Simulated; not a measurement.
The starting structures come from a database of crystals and need not be the phases stable at ambient conditions.

Input:

```yaml
crystal:
  lattice:
    - [4.16811, 0.00000, 0.00000]
    - [-2.08406, 3.60969, 0.00000]
    - [0.00000, 0.00000, 6.83999]
  atoms:
    - { symbol: In, position: [0.66667, 0.33333, 0.50020] }
    - { symbol: In, position: [0.33333, 0.66667, 0.00020] }
    - { symbol: P, position: [0.66667, 0.33333, 0.87480] }
    - { symbol: P, position: [0.33333, 0.66667, 0.37480] }
```

Space group of this cell: P6_3mc, wurtzite. The cell is taken as given.

Level of theory: r2SCAN (plane waves, PAW).

The current runs along the normal of the first two printed vectors; no spin-orbit coupling. Scaled by the factor s: both lengths across the current (ions clamped). Meshes 12×12×6 and 12×12 across the current in all rows.

```json
[
 {"s": "0.98", "mean pressure (GPa)": "3.2", "slowest mid-gap decay constant κ (1/Å)": "0.082"},
 {"s": "1.00", "mean pressure (GPa)": "0.1", "slowest mid-gap decay constant κ (1/Å)": "0.073"},
 {"s": "1.02", "mean pressure (GPa)": "-2.3", "slowest mid-gap decay constant κ (1/Å)": "?"}
]
```

Task: Take the slope of the slowest mid-gap decay constant κ against ln s from the two given rows, extrapolate to s = 1.02, and say what the run there gives.

Result: Slope = (0.082 − 0.073) / ln 0.98 = -0.445 1/Å. The line gives 0.073 + (-0.445) × ln 1.02 = 0.064 1/Å. The run gives 0.061 1/Å, 0.003 1/Å under the line, 36 % of the predicted step.
